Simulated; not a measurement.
## A computed series for CsSnI3: response to strain

Consider CsSnI3 in the cubic perovskite structure (space group Pm-3m, No. 221; a = 6.2712 Å). Axes: x, y, z lie along the cube axes.

Strains are applied to the cell and any free atomic positions relax; under biaxial strain the out-of-plane vector relaxes too; under stress the whole cell relaxes.

The values are results of PBE (plane waves to 420 eV, PAW, no SOC), earlier PAW set, not measurements.

Candidates:
(a) tensor shear ε_xy = −1.29 %
(b) uniaxial stress, 5 GPa compression along x
(c) uniaxial stress, 8 GPa compression along z
(d) uniaxial strain ε_yy = +2.74 %
(e) biaxial strain +1.51 %, plane normal [001], relaxed out of plane

Notes on the quantities. energy relative to the base: free energy F.

### Question
Order them by energy relative to the base, lowest first.

### Answer
(a) tensor shear ε_xy = −1.29 % (+0.5 meV/atom), (e) biaxial strain +1.51 %, plane normal [001], relaxed out of plane (+1.8 meV/atom), (d) uniaxial strain ε_yy = +2.74 % (+2.9 meV/atom), (b) uniaxial stress, 5 GPa compression along x (+58 meV/atom), (c) uniaxial stress, 8 GPa compression along z (+126 meV/atom)

The mesh was chosen for an insulator and is coarse for the gapless case. Beyond what the load breaks, stability against distortions was not tested. The final runs are not spin-polarised. Many cubic perovskites are stable only at high temperature; tilts and polar distortions were not tested.

The program is a code for electronic structure.
